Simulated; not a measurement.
# Mo, response to strain

Consider Mo in the bcc (W type) structure (space group Im-3m, No. 229; relaxed with 0.1 eV smearing).

```
Mo
1.0
   -1.58059     1.58059     1.58059
    1.58059    -1.58059     1.58059
    1.58059     1.58059    -1.58059
Mo
1
Direct
  0.00000   0.00000   0.00000
```

Cartesian axes are those of the cell as printed.

Strains are applied to the cell and any free atomic positions relax; under biaxial strain the out-of-plane vector relaxes too; under stress the whole cell relaxes.

Method: Kohn–Sham DFT with the PBE functional, run with PAW and 420 eV plane waves, no spin-orbit coupling, earlier PAW set.

Candidates:
(a) isotropic strain −2.85 %
(b) biaxial strain +1.01 %, plane normal [110], relaxed out of plane
(c) uniaxial stress, 1 GPa compression along x

Notes on the quantities. energy relative to the base: free energy F.

Problem. Order them by energy relative to the base, highest first.

Solution. (a) isotropic strain −2.85 % (+103 meV/atom), (b) biaxial strain +1.01 %, plane normal [110], relaxed out of plane (+4.1 meV/atom), (c) uniaxial stress, 1 GPa compression along x (+0.1 meV/atom)

Stability under load was not tested beyond the relaxation. The final runs are not spin-polarised.
